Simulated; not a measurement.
**Response to strain in CsSnBr3**

The parent structure is CsSnBr3 in the cubic perovskite structure (space group Pm-3m, No. 221; a = 5.8964 Å). Axes: x, y, z lie along the cube axes.

Strains are applied to the cell and any free atomic positions relax; under biaxial strain the out-of-plane vector relaxes too; under stress the whole cell relaxes.

Levels (PAW): PBE (420 eV, without spin-orbit coupling); PBEsol (420 eV, no spin-orbit coupling).

The base cell above is that of PBE; each level relaxes its own structures.

```tsv
case	band gap, PBE	band gap, PBEsol
biaxial strain −3.18 %, plane normal [110], relaxed out of plane	0.31 eV	zero
biaxial strain +1.87 %, plane normal [110], relaxed out of plane	0.68 eV	[?]
isotropic strain −4.54 %	zero	zero
uniaxial strain ε_xx = −1.06 %	0.57 eV	0.13 eV
uniaxial strain ε_xx = +3.76 %	0.68 eV	[?]
tensor shear ε_xz = +1.52 %	0.61 eV	0.17 eV
uniaxial stress, 2 GPa compression along x	0.38 eV	[?]
tensor shear ε_yz = +3.89 %	0.55 eV	[?]
```

Q: What belongs in the blanks?

A: 
- biaxial strain +1.87 %, plane normal [110], relaxed out of plane, band gap, PBEsol: 0.25 eV
- uniaxial strain ε_xx = +3.76 %, band gap, PBEsol: 0.25 eV
- uniaxial stress, 2 GPa compression along x, band gap, PBEsol: zero
- tensor shear ε_yz = +3.89 %, band gap, PBEsol: 0.11 eV

The two levels differ by at most about 0.45 eV. Near ties aside, they put the cases in the same order.

The mesh was chosen for an insulator and is coarse for the gapless cases. Stability under load was not tested beyond the relaxation. The final runs are not spin-polarised. Many cubic perovskites are stable only at high temperature; tilts and polar distortions were not tested. Gaps under 0.05 eV, about the width of the smearing, are given as zero. Whether a compressed cell has a small gap or none can change with the level of theory, as under biaxial strain −3.18 % and under 2 GPa along x.
